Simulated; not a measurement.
Ag on a W site (surface) in a 3x3 cell of the 1x1 (110) surface of bcc W

All values below come from PBE (plane waves to 420 eV, PAW).

Slab: 36 atoms, 6.6 Å thick at the start (thin: gaps and levels are the slab's own); k 4x4x1, smearing 0.1 eV, dipole-corrected; 9 atoms held, the rest relaxed; symmetry of the start imposed; no spin, no spin-orbit, no U.

```yaml
formation energy against fcc Ag, bcc W: 55 kJ/mol
work_function_of_the_top_face: 4.84 eV
change_of_the_work_function: 0.017 eV
change_of_the_step_from_the_bottom_to_the_top_vacuum_level_against_the_clean_slab: 0.031 eV
energy_released_by_relaxation: 0.55 eV
largest_move_of_an_atom_(the_Ag_outwards): 0.45 Å
```
